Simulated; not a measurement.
This concerns the formation energy of TlBr (CsCl type, Pm-3m) from the elements. Reaction: Br (Cmce) + Tl (hcp) → TlBr (CsCl type). A negative value means that the right-hand side lies lower. The value is per atom of the solid.

TlBr (CsCl type, Pm-3m), 2 atoms in the cell, k-point mesh 8×8×8 on the run's own vectors.
```xyz
2
Lattice="3.9837 0.0000 0.0000 0.0000 3.9837 0.0000 0.0000 0.0000 3.9837" Properties=species:S:1:pos:R:3 pbc="T T T"
Tl     0.0000     0.0000     0.0000
Br     1.9918     1.9918     1.9918
```

Br (Cmce), 4 atoms in the cell, k-point mesh 10×10×4 on the run's own vectors. Conventional cell: a = 6.981 Å, b = 4.147 Å, c = 8.579 Å, α = β = γ = 90.00°.

Tl (hcp, P6₃/mmc), 2 atoms in the cell, k-point mesh 24×24×12 on the run's own vectors. Conventional cell: a = 3.5022 Å, b = 3.5022 Å, c = 5.5685 Å, α = 90.00°, β = 90.00°, γ = 120.00°.

All numbers come from an electronic-structure code, plane waves with PAW, the program's default PAW set, cutoff 420 eV. The structures are at rest with PBE+D3(BJ); other levels are single points on them. HSE06 runs on coarser k-point meshes, mended by the PBE difference between the two meshes. Some cells are metallic or hold partly filled levels, where a hybrid on a coarse mesh is less sure. Neutral cells; Fermi-Dirac smearing of at most 0.10 eV in the solids, energies taken to zero width. The lattices are those relaxed with PBE+D3(BJ), so at other levels the solids can be strained, which adds to the spread. A dispersion term (D3(BJ), or D4 for r2SCAN) was computed beside these levels and is taken off wherever the name lacks it. No zero-point or thermal terms. The runs are scalar-relativistic, without spin-orbit coupling.

Predict the value from PBE+D3(BJ).

-0.84 eV/atom, for Br (Cmce) + Tl (hcp) → TlBr (CsCl type).

How does the value move with the functional?


| Level | value (eV/atom) | less PBE+D3(BJ) |
|---|---|---|
| HSE06 | -0.93 | -0.09 |

The levels span 0.09 eV/atom, from HSE06 (-0.93) to PBE+D3(BJ) (-0.84).
